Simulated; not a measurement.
Functionals compared on the (111) surface of rock-salt NbC in its 1x1 cell (cut with top plane C, bottom plane C), outermost plane spacing 1.29 Å in the ideal cut (one of several cuts of this face), with 1 C a cell over the bulk's ratio, in the program (plane waves, PAW). The structure was relaxed with PBE; the other rows are single points on it. Cutoff 420 eV.

Set-up: 9 atoms, C5Nb4, 10.4 Å thick at the start (thin: gaps and levels are the slab's own); mesh 14x14x1; 0.1 eV smearing; dipole correction on; all atoms relaxed; symmetry of the start imposed; no spin, no spin-orbit, no U. These notes are the PBE run's.

```json
[
 {"functional": "PBE", "work function of the top face (eV)": "6.96", "rough cost of the single point": "–"},
 {"functional": "LDA", "work function of the top face (eV)": "7.23", "rough cost of the single point": "very roughly 20 core-seconds"},
 {"functional": "PBEsol", "work function of the top face (eV)": "(withheld)", "rough cost of the single point": "about 21 core-seconds (a rough figure)"},
 {"functional": "RPBE", "work function of the top face (eV)": "6.85", "rough cost of the single point": "roughly 22 core-seconds"}
]
```

### Question
Complete the blanks.

### Answer

- PBEsol, work function of the top face (eV): 7.02

The program is a code for electronic structure.
